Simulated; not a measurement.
The parent structure is TlBr in the CsCl type structure (space group Pm-3m, No. 221; a = 3.915 Å).

Level of theory: DFT with PBEsol, PAW potentials and a 420 eV plane-wave cutoff, without spin-orbit coupling, earlier PAW set.

One change was made to it. Results:

The band gap becomes zero (base: 1.59 eV); the shortest interatomic distance drops by 0.379 Å to 3.011 Å.

**Question.** Which of these changes matches the shifts?
A. Br → F
B. Br → Cl
C. Tl → Au

**Answer.** C, Tl → Au. For comparison, the band gap in the other runs: Br → Cl gives 1.80 eV; Br → F gives 1.10 eV.

With Tl present, leaving out spin-orbit coupling can change the band edges. No phonon test of stability was made. As relaxed here, AuBr and TlF are hypothetical phases, not in the database extracts checked. No Hubbard U is applied, and correlation can decide whether such a compound is a metal. All final runs are without spin polarisation.
